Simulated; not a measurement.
Antifluorite Li2S was calculated with r²SCAN (PAW).

Settings: plane-wave cutoff 500 eV, 10×10×10 k mesh, gaussian smearing 0.02 eV, scalar-relativistic PAW data made under PBE.

Cell (relaxed at this level):

```cif
data_Li2S
_chemical_formula_sum 'Li2 S1'
_space_group_name_H-M_alt 'P 1'
_space_group_IT_number 1
_cell_length_a 4.02374
_cell_length_b 4.02374
_cell_length_c 4.02374
_cell_angle_alpha 60.000
_cell_angle_beta 60.000
_cell_angle_gamma 60.000
loop_
_space_group_symop_operation_xyz
  'x, y, z'
loop_
_atom_site_label
_atom_site_type_symbol
_atom_site_fract_x
_atom_site_fract_y
_atom_site_fract_z
_atom_site_occupancy
Li1 Li 0.25000 0.25000 0.25000 1
Li2 Li 0.75000 0.75000 0.75000 1
S1 S 0.00000 0.00000 0.00000 1
```

Q: Give the computed band gap.

A: 
band gap: 3.87 eV (on the SCF k mesh)
